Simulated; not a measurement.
Amorphous B$_{24}$O$_{36}$

A CHGNet melt-quench gave the starting glass, which DFT then relaxed. O atoms were pushed apart under 1.9 Å during the dynamics, to hinder bonds among them. The hot cell started wider than the set density and was brought back towards it in steps. It is the lowest in DFT energy of 2 quenches. It is a model cell: composition and starting density were chosen by hand, and all elements were melted together. The geometry includes D3(BJ) dispersion.

Methods: PBE-D3(BJ), scalar-relativistic without spin-orbit coupling; r2SCAN, scalar-relativistic without spin-orbit coupling; PBE0, scalar-relativistic without spin-orbit coupling. Geometry, pressure, stress and energy are those of the PBE run. Its sampling: a 2×2×2 Γ-centred mesh; Fermi-Dirac width 0.02 eV; no spin polarisation. Other functionals are single points at the zone centre (r2SCAN at 500 eV; exact exchange cut at the cell's faces), free to take moments where seeds were set.

- Number of atoms in the cell = 60
- Density (volume relaxed, with D3(BJ)) = 1.97 g/cm^3
- Volume per atom = 11.74 Å³
- Pressure on a 2×2×2 Γ-centred mesh = 0.4 kbar
- Largest force and stress component on that mesh (the relaxation ran on one k-point at (1/4, 1/4, 1/4)) = 0.03 eV/Å and 1.1 GPa
- Energy relative to B2O3 (P3_121) (lowest mix at this level among the phases computed, not always the ambient ones) = 0.066 eV/atom
- Gap on a 2×2×2 Γ-centred mesh (PBE) = 5.94 eV
- Gap at the zone centre (PBE) = 6.05 eV
- Gap at the zone centre (r2SCAN) = 6.68 eV
- Gap at the zone centre (PBE0) = 8.64 eV

Neighbours within B-B 1.97 Å, B-O 1.62 Å, O-O 1.58 Å count as bonded. Two cations that share two anions don't count as bonded, nor two that share one unless they lie closer than B-B 1.80 Å.

* **Mean coordination of B by anions**: 3.00 (24 with 3)
* **Mean coordination of O**: 2.00 (36 with 2)
* **Mean B-O bond**: 1.375 Å (spread 0.012 Å, 72 counted)
* **Bond angle at B**: mean 120.0°, spread 1.9°

Its density started from a set value of 2.14 g/cm³. The simulated quench (nominally 130 K/ps over its main leg) is rapid and tends to freeze in more defects than a deposited or slowly cooled glass has. Values belong to this one cell and scatter from quench to quench. The volume was free in the relaxation, at fixed shape. Stress components on the final sampling reach 1.1 GPa.
